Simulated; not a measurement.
A structure of InSe on InSe (facing atoms over hollows or bridges) off equilibrium:

```yaml
crystal:
  lattice:
    - [4.02908, 0.00000, 0.00000]
    - [-2.01454, 3.48929, 0.00000]
    - [0.00000, 0.00000, 32.06000]
  atoms:
    - { symbol: Se, position: [0.66667, 0.33333, 0.28545] }
    - { symbol: In, position: [0.33333, 0.66667, 0.32670] }
    - { symbol: In, position: [0.33333, 0.66667, 0.41264] }
    - { symbol: Se, position: [0.66667, 0.33333, 0.45393] }
    - { symbol: Se, position: [0.00000, 0.00000, 0.54607] }
    - { symbol: In, position: [0.33333, 0.66667, 0.58736] }
    - { symbol: In, position: [0.33333, 0.66667, 0.67330] }
    - { symbol: Se, position: [0.00000, 0.00000, 0.71454] }
```

These are PBE+D3(BJ) (plane waves to 420 eV, PAW) values and carry that method's errors. No spin–orbit coupling. Its k-point mesh 9×9×1, Fermi–Dirac width 0.01 eV. A dipole correction is on.

Problem. What forces act on the atoms (eV/Å, in the order given)?

Solution. 
| atom | Fx | Fy | Fz |
|---|---|---|---|
| Se1 | 0.000 | 0.000 | 0.182 |
| In2 | 0.000 | 0.000 | -0.386 |
| In3 | 0.000 | 0.000 | 0.428 |
| Se4 | 0.000 | 0.000 | -0.199 |
| Se5 | 0.000 | 0.000 | 0.199 |
| In6 | 0.000 | 0.000 | -0.428 |
| In7 | 0.000 | 0.000 | 0.386 |
| Se8 | 0.000 | 0.000 | -0.182 |
